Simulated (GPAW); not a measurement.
GPAW run on CuGaSe2 (I-42d, 8 atoms in the cell): self-consistent single point.

Method: PBE+U, GPAW PAW datasets PBE (gpaw-data 1.0.1) (plane waves; GPAW).

```xyz
8
Lattice="-2.7769 2.7769 5.4549 2.7769 -2.7769 5.4549 2.7769 2.7769 -5.4549" Properties=species:S:1:pos:R:3 pbc="T T T"
Ga     0.0000     0.0000     5.4549
Ga     2.7769     0.0000     2.7275
Cu     0.0000     0.0000     0.0000
Cu     0.0000     2.7770     2.7275
Se     1.3885     1.3885     6.8186
Se     1.3885    -1.3885     4.0912
Se     1.3885     1.3885     1.3637
Se    -1.3885     1.3885     4.0912
```

Reference input (self-consistent single point, DFT PBE, plane waves, GPAW PAW datasets PBE (gpaw-data 1.0.1)): mode = pw; ecut = 800 eV; xc = PBE; kpts = 3 3 3; mesh shift (steps) = 0 0 0; occupations.name = methfessel-paxton; occupations.width = 0.05 eV; occupations.order = 0; nbands = -8; convergence.density = 1e-05 e/electron; convergence.bands = -6; symmetry.symmorphic = false. This run's input differs from it in these lines:

```diff
@@ -20,2 +20,3 @@
             xc='PBE',
+            setups={'Cu': ':d,6.0'},
             kpts=(3, 3, 3),
```

Output (repeated stretches shortened):

```
     iter     time        total  log10-change:
                         energy   eigst   dens
iter:   1 --:--:--   -30.663081   +0.32
iter:   2 --:--:--   -30.608663   -0.93  -1.18
iter:   3 --:--:--   -30.285092   -1.60  -1.20
iter:   4 --:--:--   -30.300714   -2.15  -1.54
iter:   5 --:--:--   -30.354018   -1.74  -1.66
iter:   6 --:--:--   -30.288120   -2.73  -2.10
iter:   7 --:--:--   -30.291678   -2.06  -2.32
iter:   8 --:--:--   -30.281201c  -3.92  -2.41
iter:   9 --:--:--   -30.269308c  -2.85  -2.60
iter:  10 --:--:--   -30.269291c  -4.32  -2.92
iter:  11 --:--:--   -30.269335c  -5.27  -3.19
iter:  12 --:--:--   -30.269297c  -5.80  -3.30
iter:  13 --:--:--   -30.269294c  -6.34  -3.37
iter:  14 --:--:--   -30.269380c  -5.24  -3.46
iter:  15 --:--:--   -30.269459c  -4.14  -3.46
iter:  16 --:--:--   -30.269276c  -4.90  -3.51
iter:  17 --:--:--   -30.269275c  -5.78  -4.22
iter:  18 --:--:--   -30.269274c  -7.60c -4.35
iter:  19 --:--:--   -30.269281c  -6.02  -4.39
iter:  20 --:--:--   -30.269275c  -6.38  -4.29
iter:  21 --:--:--   -30.269275c  -7.61c -4.75
iter:  22 --:--:--   -30.269275c  -9.19c -4.84
iter:  23 --:--:--   -30.269274c  -7.13  -4.83
iter:  24 --:--:--   -30.269274c  -8.46c -5.25c
Converged after 24 iterations.

Dipole moment: (0.580849, -0.580849, 0.000000) |e|*Ang

Energy contributions relative to reference atoms: (reference = -460226.375262)

Kinetic:       +119.770205
Potential:     -107.112149
External:        +0.000000
XC:             -42.839115
Entropy (-ST):   -0.000000
Local:           -0.088215
SIC:             +0.000000
--------------------------
Free energy:    -30.269274
Extrapolated:   -30.269274

Showing only first 2 kpts
 Kpt  Band  Eigenvalues  Occupancy
  0    24      5.18802    2.00000
  0    25      5.29962    2.00000
  0    26      6.21936    0.00000
  0    27      7.52764    0.00000

  1    24      4.44491    2.00000
  1    25      4.90399    2.00000
  1    26      7.57304    0.00000
  1    27      7.77296    0.00000

Fermi level: 5.60429

Gap: 0.920 eV
Transition (v -> c):
   [... lines left out ...]
  2 Cu    0.00000    0.00000    0.00000
  3 Cu    0.00000    0.00000    0.00000
  4 Se    0.22874   -0.00000    0.00000
  5 Se    0.00000   -0.22874    0.00000
  6 Se   -0.22874   -0.00000    0.00000
  7 Se    0.00000    0.22874    0.00000

Stress tensor:
    -0.043357     0.000000     0.000000
     0.000000    -0.043357    -0.000000
     0.000000    -0.000000    -0.042136
Stress (GPa, Voigt): [-6.9466 -6.9466 -6.7509 -0.      0.      0.    ]
```

The run converged in 24 iterations. GPAW prints stress with tension positive. Against the reference run the pressure goes from 6.28 to 6.88 GPa, the largest force goes from 0.472 to 0.229 eV/Å and the gap on the mesh goes from 0.412 to 0.920 eV.

The starting cell has typed, rounded lattice constants, without a prior relaxation at this level. Its lattice was rescaled by a random factor within 2.5 % of one. Spin polarisation is off. The U value is a test value, and it acts on the filled 3d shell of Cu(I). With a pressure of about 7 GPa the cell is away from its equilibrium volume at this level.

Cost on one core of a shared machine: roughly 50 s.
